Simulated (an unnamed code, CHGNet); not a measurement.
For HgO (P3₁21, No. 152, 6 atoms in the cell; start mp-7826; a measured phase of this formula has another space group), the machine-learned potential CHGNet 0.3.0 (trained on PBE and PBE+U data) gives:

| Item | Result |
|---|---|
| equilibrium lattice constant a | 3.725 Å |
| lattice parameter c | 9.025 Å |

**Question.** What does PBE-D3(BJ) (PAW; the unnamed code) give for the same quantities?

**Answer.** 
- lattice constant a: 3.661 Å (shrinks by 1.7 %)
- lattice parameter c: 8.840 Å (shrinks by 2.0 %)

Changes are worked out from the printed values.

Unless a cell is named, each level is at its own relaxed cell (CHGNet 0.3.0 18.07, PBE-D3(BJ) 17.10 Å³/atom).

Levels without +SOC leave out spin–orbit coupling, which shifts energies and cells of such heavy elements.

Caveats: the relaxation could not lower the start's symmetry, so the cell can be a saddle point above a distorted one (CHGNet 0.3.0, PBE-D3(BJ)). The unnamed code's density-functional and Hartree–Fock values are scalar-relativistic unless marked +SOC, with PAW data made under PBE.

A start named mp-… is a Materials Project structure, which need not be a measured phase.
